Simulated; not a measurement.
## YN: stress against strain

YN (rock salt, Fm-3m, 14.667 Å³/atom at rest) under an equal strain ε in the (001) plane with the normal axis free, as in a coherent film. r2SCAN in a plane-wave DFT program (PAW, default set), 500 eV, 12×12×12 Γ-centred mesh, Fermi-Dirac smearing 0.05 eV; ions are relaxed within the symmetry of each cell. Stress is positive for a compressed cell.

Here s stands for strain and y for stress xx.

```
strain (%)  stress xx (GPa)
----------  ---------------
-3.00                     ?
-1.50                  6.25
-1.00                  4.03
-0.50                  1.95
0.00                   0.00
0.50                  -1.83
1.00                  -3.54
1.50                  -5.14
```

Fit y of the 7 rows that show it with a straight line. Means: s 0, y 0.246. About the means, the sum of products is -26.545 and the sum of squares of s is 7.0000; the slope is their ratio. Least squares gives y = 0.246 - 3.7921·s. Residuals (row less fit): 0.316, -0.008, -0.192, -0.246, -0.180, 0.006, 0.302; standard error 0.253 (degrees of freedom: 5). The slope gives the biaxial elastic modulus of this plane = 379 ± 10 GPa.

Q: Estimate the missing y (s = -3.00); what did the run itself give?

A: y = 0.246 - 3.7921 × (-3.0) = 11.622 GPa. The calculation gives 13.79 GPa, 2.168 GPa above the prediction (11.5 % of the range of y in the table once this row's 13.79 is filled in). The row lies outside the fitted rows, so this is an extrapolation. From the scatter of the fitted rows alone, a prediction at this place has a standard error of 0.395 GPa, so the miss is 5.5 times that.

One order more, fitted to all 13 runs of the series, follows each within 0.07, so the miss is the next term of a smooth law. Rows are the converged runs of the series near zero and its far end; series whose fitted rows scatter by over a few per cent of the range, as at a crossing or softening among them, aren't shown in this form. Most that stay on the fit to the last digits aren't either.
